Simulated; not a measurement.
Surface: C(111) 1x1 surface, 12 top atoms, 3 bilayers, bottom bilayer H-capped and fixed, every top atom capped by H; cell 7.5 x 8.7 Å; about 5 Å thick over the host's atoms, 36 atoms held. The numbers are results of PBE-D3(BJ) (plane waves to 420 eV, PAW), not measurements. Sampling: 2x1x1 k points. Some slab states were started with spin and the others were run without it. Slab thickness, cell and mesh are as stated and are not converged limits. No zero-point or entropy terms are included. Each state was relaxed from one prepared geometry.

One OH a cell is brought to C(111):H. Relaxed result near the molecule:

```
atom    x (Å)  y (Å)  z (Å)
-----  ------  -----  -----
H(15)   1.250  2.170  7.824
H(30)  -0.007  4.349  7.824
H(31)   1.257  6.537  7.824
H(47)   3.778  2.170  7.824
C(48)   2.515  4.353  6.611
H(62)   2.378  4.299  8.594
H(63)   3.772  6.542  7.823
H(94)   5.041  4.347  7.823
O(d0)   2.172  4.227  9.563
H(d1)   2.984  4.530  9.999
```

Problem. What is the energy change on arrival against the free OH and the slab before, and how much of it is dispersion?

Solution. -1.35 eV (negative: energy is released); the D3 term gives -0.11 eV of it, the free OH being spin-polarised. This is mostly a reaction energy, not the binding of an intact OH: the OH has pulled H(62) off C(48) (new H(62)-O(d0) bond 0.99 Å), which leaves a water molecule above a carbon atom with a dangling bond.
